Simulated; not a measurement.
Start from AlN in the zinc blende structure (space group F-43m, No. 216).

```xyz
2
Lattice="0.0000 2.1889 2.1889 2.1889 0.0000 2.1889 2.1889 2.1889 0.0000" Properties=species:S:1:pos:R:3 pbc="T T T"
Al     0.0000     0.0000     0.0000
N      1.0944     1.0944     1.0944
```

The values are results of PBEsol (PAW; 420 eV plane waves; spin-orbit coupling left out), not measurements.

For the base:

| Quantity | Value |
|---|---|
| Electron mass | 0.52 mₑ along k, 0.32 mₑ across (at X) |
| Gap character | indirect, Γ → X |

Perturbation: an isotropic linear strain of +1.00 %; the atoms relax in the strained cell.

### Question
How does this affect the electron mass, hole mass, energy relative to the base and gap character?

### Answer
The electron mass goes from 0.52 mₑ along k, 0.32 mₑ across (at X) to 0.53 mₑ along k, 0.32 mₑ across (at X); the hole mass (degenerate bands, along [100]) comes out as 0.30, 1.4, 1.4 mₑ (at Γ); the energy grows by 5.7 meV/atom; the gap character is still indirect, Γ → X.

Masses are band curvatures over ±0.01 Å⁻¹ around the edge. Along k means along the line from Γ to the band edge. Whether these cells are dynamically stable was not tested. This is not the structure that AlN has at room temperature and ambient pressure.
